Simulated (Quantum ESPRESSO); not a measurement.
**Parameter sweep on ZnH₆ (Pca2_1, 28 atoms in the cell)**

```
ZnH6
1.0
   11.77248     0.00000     0.00000
    0.00000     5.71987     0.00000
    0.00000     0.00000     8.14127
Zn H
4 24
Direct
  0.14988   0.13800   0.24927
  0.85012   0.86200   0.74927
  0.35012   0.13800   0.74927
  0.64988   0.86200   0.24927
  0.08526   0.17362   0.40972
  0.91474   0.82638   0.90972
  0.41474   0.17362   0.90972
  0.58526   0.82638   0.40972
  0.12526   0.56353   0.25343
  0.87474   0.43647   0.75343
  0.37474   0.56353   0.75343
  0.62526   0.43647   0.25343
  0.21513   0.09755   0.08948
  0.78487   0.90245   0.58948
  0.28487   0.09755   0.58948
  0.71513   0.90245   0.08948
  0.45146   0.74386   0.10090
  0.54854   0.25614   0.60090
  0.04854   0.74386   0.60090
  0.95146   0.25614   0.10090
  0.98591   0.17041   0.05127
  0.01409   0.82959   0.55127
  0.51409   0.17041   0.55127
  0.48591   0.82959   0.05127
  0.16195   0.59404   0.18094
  0.83805   0.40596   0.68094
  0.33805   0.59404   0.68094
  0.66195   0.40596   0.18094
```

Base run A: LDA (PZ), GBRV 1.5 ultrasoft (LDA) pseudopotentials (Quantum ESPRESSO 7.5), self-consistent single point.

Its settings: ecutwfc = 50 Ry; ecutrho = 250 Ry; occupations = smearing; smearing = gaussian; degauss = 0.0036749 Ry; potentials = {Zn: zn_lda_v1.uspp.F.UPF, H: h_lda_v1.4.uspp.F.UPF}; K_POINTS = automatic 2 3 2 0 0 0; conv_thr = 1e-10 Ry; mixing_beta = 0.7; mixing_ndim left at its default.

The starting cell comes from a database of computed structures (which also holds hypothetical and non-ambient phases and stackings), without a prior relaxation at this level. Its lattice was rescaled by a random factor within 2.5 % of one. In the base run, forces exceed 1 eV/Å.

ΔF is the free energy per atom less that of run A. 

Run A gave: pressure (GPa) 0.02; largest force (eV/Å) 1.180; gap on the mesh (eV) 4.371; iterations 11.

Runs:
- B: mixing_ndim = 2
- C: mixing_ndim = 4
- D: mixing_ndim = 6
- E: mixing_ndim = 12
- F: mixing_ndim = 16
- G: mixing_ndim = 20

Which runs reach the base run's state, and which take the fewest iterations (ties are possible)?

Runs B, C, D, E, F, G gave the same state as A (within 1 meV/atom). A, E, F and G tie for the fewest iterations, 11; B, C and D take 12.

```tsv
run	ΔF (meV/atom)	pressure (GPa)	largest force (eV/Å)	gap on the mesh (eV)	iterations
A	0.00	0.02	1.180	4.371	11
B	0.00	0.02	1.180	4.371	12
C	0.00	0.02	1.180	4.371	12
D	0.00	0.02	1.180	4.371	12
E	0.00	0.02	1.180	4.371	11
F	0.00	0.02	1.180	4.371	11
G	0.00	0.02	1.180	4.371	11
```
